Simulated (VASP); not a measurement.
## SrTe: energy against volume

SrTe (rock salt, Fm-3m, 37.994 Å³/atom and stress up to 0.01 GPa in the relaxed cell, cube axes along x, y and z) under an equal strain ε along all three axes. PBE in VASP (plane waves, PAW), 480 eV, 8×8×8 Γ-centred mesh, Gaussian smearing 0.05 eV; ions are relaxed, or left where forces stay under 0.02 eV/Å, within the symmetry of each cell.

Here V stands for volume and E for E less E0.

| volume (Å³/atom) | E less E0 (meV/atom) | pressure (GPa) |
|---|---|---|
| 34.6759 | ? | ? |
| 35.7594 | 15.09 | 2.24 |
| 36.3096 | 8.42 | 1.62 |
| 36.8653 | 3.73 | 1.05 |
| 37.4267 | 0.96 | 0.51 |
| 37.9938 | 0.00 | 0.00 |
| 38.5665 | 0.76 | -0.47 |
| 39.1450 | 3.18 | -0.90 |
| 39.7293 | 7.17 | -1.31 |
| 40.3193 | 12.65 | -1.69 |

The 9 complete rows are fitted with the third-order Birch-Murnaghan form, a cubic in V^(-2/3), E against V. With u = V^(-2/3) - 0.0885, the rows have u = 0.0036312, 0.0026981, 0.0017793, 0.0008742, -0.0000173, -0.0008955, -0.0017607, -0.0026133, -0.0034532. Least squares gives E = -0.001 + 132.6·u + 1103684·u² + 1226073·u³. Residuals (row less fit): -0.002, 0.005, -0.006, 0.001, 0.003, -0.004, 0.000, 0.002, -0.002; standard error 0.004 (degrees of freedom: 5). Its minimum lies at u = -0.0000601, so V0 = (0.0884399)^(-3/2) = 38.02. There d²E/du² = 2207000 and d³E/du³ = 7356000, so B0 = (4/9) × 38.02^(-7/3) × 2207000 × 0.160218 = 32.3 GPa (the last factor turns the table's units into GPa), and B0' = 4 + (2/3) × 0.0884399 × (7356000)/2207000 = 4.2. B0' rests on the cubic coefficient alone and has a standard error well below 0.1 from these residuals.

What does the fit predict for E at V = 34.6759, and how far is the calculated value from it?

u = 0.0055405, so E = -0.001 + 132.6 × 0.0055405 + 1103684 × 0.0055405² + 1226073 × 0.0055405³ = 34.822 meV/atom. The calculation gives 34.82 meV/atom, which the fit meets to the printed digits. The row lies outside the fitted rows, so this is an extrapolation. The scatter of the fitted rows lies at the last printed digit.

Spin-orbit coupling is left out, which can shift these values for the heavy elements here. Other structures, which can take over under pressure, weren't tried. The same form fitted to the pressure column gives B0' = 4.2; series where the two differ by over 0.4 aren't shown. Rows are the converged runs of the series near zero and its far end, less any whose ions stayed unrelaxed beside relaxed ones; series whose fitted rows scatter by over a few per cent of the range, as at a crossing or softening among them, aren't shown in this form.
